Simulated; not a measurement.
**AlN, response to strain**

Start from AlN in the wurtzite structure (space group P6_3mc, No. 186; a = 3.089 Å, c = 4.943 Å). Axes: x lies along a and z along c of the hexagonal cell.

Strains are applied to the cell and any free atomic positions relax.

All numbers come from an electronic-structure code, LDA, PAW, cutoff 420 eV, no SOC.

Candidates:
(a) uniaxial strain ε_xx = +3.00 %
(b) uniaxial strain ε_xx = +1.80 %
(c) uniaxial strain ε_xx = +2.40 %

Notes on the quantities. energy relative to the base: free energy F.

Q: Order them by energy relative to the base, highest first.

A: (a) uniaxial strain ε_xx = +3.00 % (+11 meV/atom), (c) uniaxial strain ε_xx = +2.40 % (+7.0 meV/atom), (b) uniaxial strain ε_xx = +1.80 % (+4.0 meV/atom)

Whether these cells are dynamically stable was not tested.
